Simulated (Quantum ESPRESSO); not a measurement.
Quantum ESPRESSO run on Be (P-3m1, 2 atoms in the cell): self-consistent single point.

Method: PBE, SSSP 1.1.2 efficiency (PBE) pseudopotentials (plane waves; Quantum ESPRESSO).

The change in words: lattice scaled by 0.98; ecutwfc: 40 Ry → 80 Ry; ecutrho: 320 Ry → 640 Ry. Reference geometry:
```
Be
1.0
    2.27855     0.00000     0.00000
   -1.13928     1.97328     0.00000
    0.00000     0.00000     3.56210
Be
2
Cartesian
  0.00000   1.31552   0.94053
  1.13928   0.65776   2.67157
```

Reference input (self-consistent single point, DFT, PBE, plane waves, SSSP 1.1.2 efficiency (PBE) pseudopotentials): ecutwfc = 40 Ry; ecutrho = 320 Ry; occupations = smearing; smearing = fermi-dirac; degauss = 0.0073499 Ry; potentials = {Be: be_pbe_v1.4.uspp.F.UPF}; K_POINTS = automatic 10 10 6 0 0 0; conv_thr = 1e-10 Ry. This run's input differs from it in these lines:

```diff
@@ -10,8 +10,8 @@
  ibrav = 4
- celldm(1) = 4.3058352607
- celldm(3) = 1.563318850097
+ celldm(1) = 4.2197191076
+ celldm(3) = 1.563318645559
  nat = 2
  ntyp = 1
- ecutwfc = 40
- ecutrho = 320
+ ecutwfc = 80
+ ecutrho = 640
  occupations = 'smearing'
```

Log, with long lists cut:

```
     Self-consistent Calculation

     iteration #  1     ecut=    80.00 Ry     beta= 0.70

     Threshold (ethr) on eigenvalues was too large:
     Diagonalizing with lowered threshold

     total energy              =     -56.48869744 Ry
     estimated scf accuracy    <       0.00380689 Ry

     iteration #  2     ecut=    80.00 Ry     beta= 0.70

     total energy              =     -56.48910318 Ry
     estimated scf accuracy    <       0.00047280 Ry

     iteration #  3     ecut=    80.00 Ry     beta= 0.70

     total energy              =     -56.48919461 Ry
     estimated scf accuracy    <       0.00004523 Ry

   [... 2 blocks of this kind left out ...]

     iteration #  6     ecut=    80.00 Ry     beta= 0.70

     total energy              =     -56.48920038 Ry
     estimated scf accuracy    <          2.6E-10 Ry

     iteration #  7     ecut=    80.00 Ry     beta= 0.70
     End of self-consistent calculation

     the Fermi energy is     9.1881 ev

!    total energy              =     -56.48920038 Ry
     estimated scf accuracy    <          1.2E-11 Ry
     smearing contrib. (-TS)   =      -0.00055445 Ry
     internal energy E=F+TS    =     -56.48864593 Ry

     convergence has been achieved in   7 iterations

     Forces acting on atoms (cartesian axes, Ry/au):

     atom    1 type  1   force =     0.00000000    0.00000000   -0.01767044
     atom    2 type  1   force =     0.00000000    0.00000000    0.01767044

     Total force =     0.024990     Total SCF correction =     0.000013

          total   stress  (Ry/bohr**3)                   (kbar)     P=       76.67
   0.00055380   0.00000000   0.00000000           81.47        0.00        0.00
   0.00000000   0.00055380   0.00000000            0.00       81.47        0.00
   0.00000000   0.00000000   0.00045588            0.00        0.00       67.06

   JOB DONE.
```

The run converged in 7 iterations. Against the reference run the free energy rises by 7.5 meV/atom, the pressure goes from -1.03 to 7.67 GPa and the largest force goes from 0.391 to 0.454 eV/Å.

The starting cell has typed, rounded lattice constants, without a prior relaxation at this level. Its lattice was rescaled by up to half a per cent. One atom was moved a little off its site on purpose. For this run, on top of that: lattice scaled by 0.98.
